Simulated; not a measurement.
# The (111)B surface of zinc-blende GaAs, As-terminated, OH on every top atom (bottom of the slab: 3 H on 4 bottom sites)

Calculation: PBE (plane waves to 420 eV, PAW).

Slab: 43 atoms, 14.8 Å thick at the start with caps and adatoms; k 3x3x1, smearing 0.025 eV, dipole-corrected; 8 atoms held, the rest relaxed; no symmetry held; spin-polarised, no spin-orbit, no U. The slab shows no gap on its mesh. The starting moment vanished. It is one candidate, not shown to be the stable structure of the face.

work function of the top face: 3.33 eV
energy released by relaxation: 1.03 eV
cost: around 120 core-minutes (rough)
